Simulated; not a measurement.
## Worked sum: surface energy of the TiN(100) slab, the mean of its two faces

Consider the surface energy of the TiN(100) slab, the mean of its two faces. Reaction: 7 TiN (rock salt) → cell A.

A: a slab of TiN (rock salt, Fm-3m) cut along (100), 14 atoms, square cell of 3.00 Å (9.0 Å²), symmetry P4/mmm, 12.9 Å thick under 16 Å of vacuum, in-plane vectors held at the crystal's; planes from bottom to top: TiN × 7; all atoms within 0.5 Å of the crystal's sites, so no reconstruction; partly filled levels (a metallic host or states in the gap) with PBE; spin state with PBE: no moments.

Method: PAW, neutral cells at 0 K with nuclei at rest, on structures from PBE. The program runs with its default PAW set. Other levels take these structures. The lattices are those relaxed with PBE, so at other levels the solids can be strained, which adds to the spread. A dispersion term (D3(BJ), or D4 for r2SCAN) was computed beside these levels and is taken off wherever the name lacks it.

Total energies of the cells in eV, at zero smearing width. They compare only within one column; the weights balance every element.

```csv
cell,atoms,weight,PBE,r2SCAN+D4
A: TiN(100) slab,14,+1,-20208.33693,-20251.28365
TiN (rock salt),2,−7,-2887.10817,-2893.32540
```

PBE: (-20208.33693) − 7 × (-2887.10817) = 1.4203 eV; dividing by 2 × 9.019 Å² and converting at 16.022 J/m² per eV/Å² gives 1.26 J/m².

r2SCAN+D4: (-20251.28365) − 7 × (-2893.32540) = 1.9942 eV; dividing by 2 × 9.019 Å² and converting at 16.022 J/m² per eV/Å² gives 1.77 J/m².
